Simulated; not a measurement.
The parent structure is Li2S in the anti-fluorite structure (space group Fm-3m, No. 225; a = 5.7057 Å). Axes: x, y, z lie along the cube axes.

The values are results of PBE (PAW; 420 eV plane waves; scalar-relativistic without spin-orbit coupling), not measurements.

It is then changed as follows: the cell is scaled by 1.0300 in all directions; the atoms relax in the strained cell.

Question: Predict the stress tensor and what it implies for the stiffness.

Answer: Stress of the strained cell less that of the base (GPa, compression positive):
```
  -3.04    0.00    0.00
   0.00   -3.04    0.00
   0.00    0.00   -3.04
```

Then B = −ΔP/(ΔV/V₀) with ΔV/V₀ = 0.0927 gives secant stiffness values (nonlinear terms included at this strain): B ≈ 33 GPa.

As a check, the harmonic strain energy −½ V₀ Δσ:ε is 13 meV/atom; the computed energy rise is 15 meV/atom.

Whether these cells are dynamically stable was not tested.
